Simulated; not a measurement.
System: rock-salt ZnO (high-pressure phase). Method: r²SCAN (plane waves, PAW).

Numerical settings: plane-wave cutoff 560 eV, 14×14×14 k mesh, Fermi–Dirac smearing 0.01 eV, scalar-relativistic PAW data made under PBE.

Equation-of-state points:

```json
[
 {"V (Å³/atom)": "9.131", "E − E_lowest (meV/atom)": "23.54", "P (GPa)": "13.68"},
 {"V (Å³/atom)": "9.325", "E − E_lowest (meV/atom)": "10.08", "P (GPa)": "8.62"},
 {"V (Å³/atom)": "9.519", "E − E_lowest (meV/atom)": "2.43", "P (GPa)": "4.08"},
 {"V (Å³/atom)": "9.714", "E − E_lowest (meV/atom)": "0.00", "P (GPa)": "0.00"},
 {"V (Å³/atom)": "9.908", "E − E_lowest (meV/atom)": "2.26", "P (GPa)": "-3.66"},
 {"V (Å³/atom)": "10.102", "E − E_lowest (meV/atom)": "8.71", "P (GPa)": "-6.94"},
 {"V (Å³/atom)": "10.296", "E − E_lowest (meV/atom)": "18.94", "P (GPa)": "-9.88"}
]
```

Problem. What bulk modulus B0 and pressure derivative B′ does a third-order Birch–Murnaghan fit give?

Solution. V0 = 9.714 Å³/atom, B0 = 193 GPa, B′ = 4.4 (fit to the energies at full precision).

Note: the relaxation could not lower the start's symmetry, so the cell can be a saddle point above a distorted one.
